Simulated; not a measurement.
Worked example: self-consistent single point of NaLi₃ (P1, 8 atoms in the cell) in the unnamed code.

Level of theory: LDA (PW92), PAW files made with PBE (plane waves; the unnamed code).

```xyz
8
Lattice="6.5452 0.0000 0.0000 -3.2726 5.6683 0.0000 0.0000 0.0000 5.3940" Properties=species:S:1:pos:R:3 pbc="T T T"
Na    -0.0144     3.8315     4.0048
Na     3.3380     1.8938     1.3444
Li    -0.0348     1.8309     1.3181
Li     3.3080     3.8530     4.1051
Li     4.9600     0.8807     4.0350
Li    -1.7125     4.7481     1.3445
Li     1.7146     4.7630     1.3244
Li     1.5314     0.8721     4.0996
```

Reference input (self-consistent single point, DFT, PBEsol, plane waves, PAW files made with PBE): basis.ecutwfc = 420 eV; kpoints.mp_grid.grid = 4 4 5; hamiltonian.xc = pbesol; hamiltonian.pseudopotentials = {kind: paw} (the program's default PAW files); scf.occupations.method = fermi_dirac; scf.occupations.width = 0.1 eV. This run's input differs from it in these lines:

Unnamed-code input:
```diff
@@ -20,3 +20,3 @@
 hamiltonian:
-  xc: pbesol
+  xc: lda
   pseudopotentials: { paw: { folder: ./paw }, kind: paw }
```

Log, with long lists cut:

```
SCF iter   1: F=—  HF=-4142.876102 eV  |F-HF|=—  |Δ(HF+E_count)|=         —  Δρ=9.23e-3  dr2=4.30e-1  ethr=3.10e-3  ⟨swp⟩=8.9  Hψ=5860  notcnv=0
all-band conjugate gradients solve this SCF's bands
preconditioner: auto → Kerker (q_TF=auto, 2.050 Å⁻¹)
SCF iter   2: F=—  HF=-4142.771548 eV  |F-HF|=—  |Δ(HF+E_count)|=   1.05e-1  Δρ=4.61e-3  dr2=1.94e-1  ethr=1.20e-3  ⟨swp⟩=2.0  Hψ=1619  notcnv=0
   [... lines left out ...]
SCF iter   5: F=—  HF=-4142.706845 eV  |F-HF|=—  |Δ(HF+E_count)|=   2.75e-4  Δρ=1.53e-4  dr2=1.33e-4  ethr=2.23e-6  ⟨swp⟩=2.9  Hψ=1915  notcnv=0
SCF iter   6: F=—  HF=-4142.706802 eV  |F-HF|=—  |Δ(HF+E_count)|=   4.38e-5  Δρ=2.63e-5  dr2=2.10e-6  ethr=3.71e-7  ⟨swp⟩=2.0  Hψ=1263  notcnv=0
SCF iter   7: F=—  HF=-4142.706775 eV  |F-HF|=—  |Δ(HF+E_count)|=   2.63e-5  Δρ=4.04e-6  dr2=5.09e-8  ethr=2.78e-10  ⟨swp⟩=5.9  Hψ=5867  notcnv=0
SCF iter   8: F=-4142.706775 eV  HF=-4142.706775 eV  |F-HF|=1.04e-9  |Δ(HF+E_count)|=   5.53e-9  Δρ=9.77e-7  dr2=4.53e-9  ethr=1.41e-10  ⟨swp⟩=2.1  Hψ=3171  notcnv=0
SCF 1 converged in 8 iterations: F = -4142.706775 eV  dr2 = 4.53e-9
Free energy (F): -4142.706775 eV
Internal energy: -4142.559813 eV  (E = F + TS)
E sigma→0 (E₀):  -4142.633294 eV
Entropy (-TS):   -0.146963 eV (-18.370 meV/atom)
Fermi energy:    1.052550 eV
--- Forces (eV/Å), atoms counted from 1 ---
  atom   1  Na     0.03228355    -0.08001497     0.02210809
  atom   2  Na    -0.11083688    -0.02555761     0.04114246
  atom   3  Li     0.06890763    -0.03096186     0.01527255
  atom   4  Li    -0.05101058    -0.00169534    -0.05906000
  atom   5  Li     0.04716256     0.02241435     0.00017793
  atom   6  Li    -0.00383454     0.06281728     0.02080969
  atom   7  Li     0.02585486    -0.00352484     0.01088081
  atom   8  Li    -0.00852754     0.05652011    -0.05133030
--- Stress (GPa, compression-positive) ---
       -0.874711      -0.000902       0.011103
       -0.000902      -0.888357      -0.009464
        0.011103      -0.009464      -1.356698
  P = ⅓ Tr σ = -1.0399 GPa (-10.399 kbar)
  The stress holds the Pulay correction. Without it, at fixed plane waves, as pw.x and ABINIT print it: P = -1.0424 GPa
```

The run converged in 8 iterations. Against the reference run the pressure goes from -0.29 to -1.04 GPa and the largest force goes from 0.134 to 0.121 eV/Å.

The starting cell comes from a database of computed structures (which also holds hypothetical and non-ambient phases and stackings), without a prior relaxation at this level. Its atoms were displaced at random from the sites of space group no. 194. The unnamed code's pressure includes its estimate of the finite-basis (Pulay) stress.
